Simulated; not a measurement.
System: P2O5 (Fdd2, No. 43). Method: r²SCAN-D4 (PAW).

Run with plane-wave cutoff 500 eV, 10×10×10 k mesh, gaussian smearing 0.02 eV, scalar-relativistic PAW data made under PBE.

Cell (relaxed at this level):

```cif
data_O10P4
_chemical_formula_sum 'P4 O10'
_space_group_name_H-M_alt 'P 1'
_space_group_IT_number 1
_cell_length_a 8.55718
_cell_length_b 4.83059
_cell_length_c 9.11087
_cell_angle_alpha 67.899
_cell_angle_beta 31.536
_cell_angle_gamma 80.565
loop_
_space_group_symop_operation_xyz
  'x, y, z'
loop_
_atom_site_label
_atom_site_type_symbol
_atom_site_fract_x
_atom_site_fract_y
_atom_site_fract_z
_atom_site_occupancy
P1 P 0.55249 0.23900 0.59714 1
P2 P 0.23900 0.55249 0.61138 1
P3 P 0.63862 0.65286 0.01100 1
P4 P 0.65286 0.63862 0.69751 1
O1 O 0.85386 0.41351 0.25641 1
O2 O 0.41351 0.85386 0.47621 1
O3 O 0.77379 0.99359 0.83649 1
O4 O 0.99359 0.77379 0.39614 1
O5 O 0.49848 0.49848 0.00152 1
O6 O 0.24848 0.24848 0.75152 1
O7 O 0.48933 0.34735 0.78582 1
O8 O 0.34735 0.48933 0.37750 1
O9 O 0.87250 0.46418 0.90265 1
O10 O 0.46418 0.87250 0.76067 1
```

### Question
Estimate the band gap that the calculation returns.

### Answer

- band gap: 6.46 eV (on the SCF k mesh)
